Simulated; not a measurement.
Base system: KTaO3 in the cubic perovskite structure (space group Pm-3m, No. 221).

```
KTaO3
1.0
    3.99013     0.00000     0.00000
    0.00000     3.99013     0.00000
    0.00000     0.00000     3.99013
K Ta O
1 1 3
Direct
  0.00000   0.00000   0.00000
  0.50000   0.50000   0.50000
  0.00000   0.50000   0.50000
  0.50000   0.50000   0.00000
  0.50000   0.00000   0.50000
```

Cartesian axes are those of the cell as printed.

All numbers come from r2SCAN (plane waves to 500 eV, PAW, no spin-orbit coupling).

Base values:

The band gap comes out as 2.63 eV and the pressure is 0.1 kbar.

The change: a pure shear with ε_xz = ε_zx = 0.0387, at fixed cell. The atoms keep their ideal fractional positions, where the symmetry of the sheared cell (Cmmm) makes the forces vanish; polar off-centre shifts were not tried.

### Question
How does this affect the band gap and pressure?

### Answer
The band gap shrinks by 0.22 eV (2.63 eV → 2.41 eV); the pressure (mean of the normal stresses, compression positive) increases by 2.55 kbar, from 0.1 kbar to 2.6 kbar.

With Ta present, leaving out spin-orbit coupling can change the band edges. The cells carry an imposed strain or load. No phonon test of stability was made.

The program is a code for electronic structure.
